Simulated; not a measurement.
# K: pressure series

Base system: K in the bcc (W type) structure (space group Im-3m, No. 229; a = 5.344 Å).

Cell and atoms are relaxed at each pressure.

Computed with r2SCAN, PAW, 500 eV (no SOC).

Notes on the quantities. enthalpy: H = E + PV relative to the base's energy.

| case | density | enthalpy |
|---|---|---|
| base | 0.85 g/cm³ | – |
| pressure 0.3 GPa | 0.91 g/cm³ | +0.14 eV/atom |
| pressure 0.7 GPa | 0.99 g/cm³ | +0.31 eV/atom |
| pressure 1.5 GPa | … | +0.62 eV/atom |
| pressure 3 GPa | 1.28 g/cm³ | +1.12 eV/atom |
| pressure 5 GPa | 1.45 g/cm³ | +1.72 eV/atom |
| pressure 7.5 GPa | 1.63 g/cm³ | +2.37 eV/atom |
| pressure 10 GPa | 1.79 g/cm³ | +2.97 eV/atom |

**Question.** Some entries are withheld; estimate them.

**Answer.** 
- pressure 1.5 GPa, density: 1.11 g/cm³

Load acts through the strain it causes; cell and atoms are relaxed under it. Stability against distortions was not tested. No other phases were tried under pressure.
